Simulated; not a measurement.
Here is the system:

```yaml
crystal:
  lattice:
    - [2.50059, 0.00000, 0.00000]
    - [-1.25029, 2.16557, 0.00000]
    - [0.00000, 0.00000, 6.52584]
  atoms:
    - { symbol: B, position: [0.66667, 0.33333, 0.25000] }
    - { symbol: N, position: [0.33333, 0.66667, 0.25000] }
    - { symbol: B, position: [0.33333, 0.66667, 0.75000] }
    - { symbol: N, position: [0.66667, 0.33333, 0.75000] }
```

No spin polarisation.

Calculations: r2SCAN+rVV10, without spin-orbit coupling. k-mesh 15×15×5 (Γ-centred); smearing 0.05 eV (Fermi–Dirac).

Question: Predict the gap character, band gap and width of the top valence band.

Answer: The gap character (in this cell's own zone, which can be folded) is indirect, k = (0.267, 1/3, 0) in the run's primitive reciprocal basis → M and the band gap is 4.74 eV. The width of the top valence band comes out as 3.33 eV.

Gaps are Kohn–Sham eigenvalue differences; semilocal functionals usually give less than the measured gap. Each relaxation kept the symmetry of its starting cell; stability was not tested.
